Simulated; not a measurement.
## A computed series for TeO2: response to strain

The reference is TeO₂ (space group P2_12_12_1, No. 19; a = 4.844 Å, b = 4.847 Å, c = 7.706 Å). Axes: x, y, z lie along a, b, c of the conventional cell.

Strains are applied to the cell and any free atomic positions relax; under biaxial strain the out-of-plane vector relaxes too; under stress the whole cell relaxes.

Method: DFT with r2SCAN, PAW potentials and a 500 eV plane-wave cutoff, no spin-orbit coupling, earlier PAW set.

Candidates:
(a) biaxial strain +1.41 %, plane normal [001], relaxed out of plane
(b) uniaxial stress, 0.5 GPa compression along x
(c) strain tensor (xx, yy, zz, yz, xz, xy) = (+1.63, +0.44, −0.60, −0.17, +0.07, −0.89) %

Base values:

The smallest direct gap comes out as 3.56 eV.

Task: Order them by smallest direct gap, lowest first.

Result: (c) strain tensor (xx, yy, zz, yz, xz, xy) = (+1.63, +0.44, −0.60, −0.17, +0.07, −0.89) % (3.41 eV), (a) biaxial strain +1.41 %, plane normal [001], relaxed out of plane (3.52 eV), (b) uniaxial stress, 0.5 GPa compression along x (3.57 eV)

With Te present, leaving out spin-orbit coupling can change the band edges. Beyond what the load breaks, stability against distortions was not tested.
